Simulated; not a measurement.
Base system: Na in the bcc (W type) structure (space group Im-3m, No. 229; a = 4.197 Å).

Structures relaxed with PBE/PAW, scalar-relativistic without spin-orbit coupling, earlier PAW set.

Base:

Simulated powder pattern, Cu Kα1, λ = 1.54056 Å (kinematic, ideal powder, no thermal factors, no anomalous dispersion; the 14 strongest lines at most, above 2 %, up to 2θ = 90°):

| 2θ (°) | I/Imax (%) | hkl |
|---|---|---|
| 30.09 | 100 | (110) |
| 43.07 | 18 | (200) |
| 53.43 | 36 | (211) |
| 62.55 | 10 | (220) |
| 70.96 | 13 | (310) |
| 78.96 | 3.0 | (222) |
| 86.75 | 14 | (321) |

After one change:

Simulated powder pattern, Cu Kα1, λ = 1.54056 Å (kinematic, ideal powder, no thermal factors, no anomalous dispersion; the 14 strongest lines at most, above 2 %, up to 2θ = 90°):

```tsv
2θ (°)	I/Imax (%)
27.61	100
28.67	83
29.05	93
29.84	74
33.34	65
36.94	78
45.84	44
48.11	21
49.21	17
49.44	35
60.14	22
60.44	20
63.15	15
63.91	16
```

**Question.** Which of these changes matches the shifts?
A) x(H) = 0.75, 4 atoms, R-3m
B) x(H) = 0.25, 4 atoms, P2/m
C) x(H) = 0.5, 4 atoms, Imma
D) x(H) = 0.25, 4 atoms, P4/mmm

**Answer.** B, x(H) = 0.25, 4 atoms, P2/m. Its volume per atom is 27.49 Å³ against 36.96 Å³, and its space group is P2/m (No. 10).

Each cell is one ordered arrangement of few atoms, which overstates ordering effects compared with a random alloy. Stability against distortions was not tested. All final runs are without spin polarisation. Under x(H) = 0.25, 4 atoms, P2/m, x(H) = 0.25, 4 atoms, P4/mmm and x(H) = 0.5, 4 atoms, Imma and more the cell changed shape so far that it is another structure.
